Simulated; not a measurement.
# Predicting one run from its neighbours: the energy against the cutoff, KCl (I4mm, 2 atoms in the cell)

```
KCl
1.0
    0.00000     3.13557     3.13557
    3.13557     0.00000     3.13557
    3.13557     3.13557     0.00000
K Cl
1 1
Cartesian
  0.00000   0.00000   0.05000
  3.13557   3.13557   3.13557
```

Level of theory: PBE (plane waves, PAW).

Base settings: basis.ecutwfc = 420 eV; kpoints.mp_grid.grid = 7 7 7; hamiltonian.xc = pbe; hamiltonian.pseudopotentials = {kind: paw} (the program's default PAW files); scf.occupations.method = fermi_dirac; scf.occupations.width = 0.02 eV.

The last step of the ladder, which sets the zero, is basis.ecutwfc = 1010 eV.

The starting cell has typed, rounded lattice constants, without a prior relaxation at this level. Its lattice was rescaled by up to half a per cent. One atom was moved a little off its site on purpose.

An empirical form for the window shown: the miss falls exponentially with the largest wave vector, which goes as √cutoff: ln(ΔF) = a + b·√cutoff.

| basis.ecutwfc | √cutoff (√eV) | F less the last step's (meV/atom) | ln of it |
|---|---|---|---|
| 190 eV | 13.784 | 885.26 | 6.786 |
| 210 eV | 14.491 | ? | ? |
| 230 eV | 15.166 | 207.13 | 5.333 |
| 250 eV | 15.811 | 95.75 | 4.562 |
| 295 eV | 17.176 | 12.70 | 2.542 |

Task: Fit the line to the 4 rows given and predict the withheld one.

Result: Means: x̄ = 15.484, ȳ = 4.8057. Σ(x − x̄)(y − ȳ) = -7.444 and Σ(x − x̄)² = 5.961, so b = -1.249 and a = ȳ − b·x̄ = 24.145; ΔF halves for each 0.55 in √cutoff. The largest residual of the fitted rows is 0.16. At x = 14.491 the line gives 6.046, that is 422 meV/atom. The run gave 440.35 meV/atom, a miss of 18.35 meV/atom (4 %). The table is a window of a longer ladder. The rows were chosen because the form fits them, the withheld one included, so this shows the method and is no test of the form.

Left out of this page: 10 runs of the series outside the window shown, repeating another row's setting, or not comparable.

Keys are those of the program.
